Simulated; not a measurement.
A structure of (MgSe)7/(KF)1 rock salt (110) superlattice on KF off equilibrium:

```yaml
crystal:
  lattice:
    - [3.83252, 0.00000, 0.00000]
    - [0.00000, 5.42000, 0.00000]
    - [0.00000, 0.00000, 15.70873]
  atoms:
    - { symbol: Mg, position: [0.00000, 0.00000, 0.00000] }
    - { symbol: Se, position: [0.00000, 0.50000, 0.00000] }
    - { symbol: Mg, position: [0.50000, 0.50000, 0.12543] }
    - { symbol: Se, position: [0.50000, 0.00000, 0.12543] }
    - { symbol: Mg, position: [0.00000, 0.00000, 0.25086] }
    - { symbol: Se, position: [0.00000, 0.50000, 0.25086] }
    - { symbol: Mg, position: [0.50000, 0.50000, 0.37629] }
    - { symbol: Se, position: [0.50000, 0.00000, 0.37629] }
    - { symbol: Mg, position: [0.00000, 0.00000, 0.50172] }
    - { symbol: Se, position: [0.00000, 0.50000, 0.50172] }
    - { symbol: Mg, position: [0.50000, 0.50000, 0.62715] }
    - { symbol: Se, position: [0.50000, 0.00000, 0.62715] }
    - { symbol: Mg, position: [0.00000, 0.00000, 0.75258] }
    - { symbol: Se, position: [0.00000, 0.50000, 0.75258] }
    - { symbol: K, position: [0.50000, 0.50000, 0.87629] }
    - { symbol: F, position: [0.50000, 0.00000, 0.87629] }
```

Method: PBE (plane waves to 420 eV, PAW). Spin–orbit coupling is left out. Its k-point mesh 6×5×2, Fermi–Dirac width 0.01 eV.

Problem. What forces act on the atoms (eV/Å, in the order given), and what is the pressure?

Solution. 
| atom | Fx | Fy | Fz |
|---|---|---|---|
| Mg1 | 0.000 | 0.000 | 0.141 |
| Se2 | 0.000 | 0.000 | 2.315 |
| Mg3 | 0.000 | 0.000 | -0.324 |
| Se4 | 0.000 | 0.000 | -0.345 |
| Mg5 | 0.000 | 0.000 | 0.060 |
| Se6 | 0.000 | 0.000 | 0.100 |
| Mg7 | 0.000 | 0.000 | 0.000 |
| Se8 | 0.000 | 0.000 | 0.000 |
| Mg9 | 0.000 | 0.000 | -0.060 |
| Se10 | 0.000 | 0.000 | -0.100 |
| Mg11 | 0.000 | 0.000 | 0.324 |
| Se12 | 0.000 | 0.000 | 0.345 |
| Mg13 | 0.000 | 0.000 | -0.141 |
| Se14 | 0.000 | 0.000 | -2.315 |
| K15 | 0.000 | 0.000 | 0.000 |
| F16 | 0.000 | 0.000 | 0.000 |

Pressure: 2.60 GPa.
